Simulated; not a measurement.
The parent structure is RbBr in the rock salt structure (space group Fm-3m, No. 225; a = 7.018 Å). Axes: x, y, z lie along the cube axes.

Level of theory: DFT with PBE, PAW potentials and a 420 eV plane-wave cutoff, spin-orbit coupling left out.

Base values:

Valley order: Γ 4.19 eV; X along ⟨100⟩ 5.67 eV
Electron mass: 0.39 mₑ (at Γ)

Modification: uniaxial strain ε_zz = −0.50 %, all other strain components held at zero; the atoms relax in the strained cell.

Question: What does the calculation give for the energy relative to the base after the change?

Answer: The energy stays essentially unchanged.

Question: What does the calculation give for the valley order after the change?

Answer: The valley order (the lowest conduction-band minima on the path, energy above the VBM, named in the base's zone) changes from Γ 4.19 eV; X along ⟨100⟩ 5.67 eV to Γ 4.20 eV; X along [001] 5.66 eV; X along [100] 5.67 eV.

Question: Estimate the effect on the stress.

Answer: The stress (xx, yy, zz, yz, xz, xy; compression positive) amounts to (0.02, 0.02, 0.14, 0.00, 0.00, 0.00) GPa.

Question: How does this affect the electron mass?

Answer: The electron mass goes from 0.39 mₑ (at Γ) to 0.38 mₑ (at Γ).

The levels and masses belong to the bands next to the band gap. Effective masses come from finite differences of ±0.01 Å⁻¹. No phonon test of stability was made.
